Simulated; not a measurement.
# Spinel MgAl2O4: smallest direct gap on the k points sampled by level of theory

No measured value is used here.

```
level (code)                   value (eV)
-----------------------------  ----------
LDA                         5.34
BLYP                        5.71
PBE                         5.45
PBEsol                      5.32
r²SCAN                (withheld)
B3LYP (VWN-RPA form)        7.71
G0W0@PBEsol           (withheld)
```

**Question.** What belongs in the gaps?

**Answer.** 
- r²SCAN, value (eV): 6.24
- G0W0@PBEsol, value (eV): 8.29

Computed values are for a static lattice.  Values are at the measured cell. Cutoffs and k meshes differ between the levels. The program's density-functional and Hartree–Fock values are scalar-relativistic unless marked +SOC, with PAW data made under PBE.
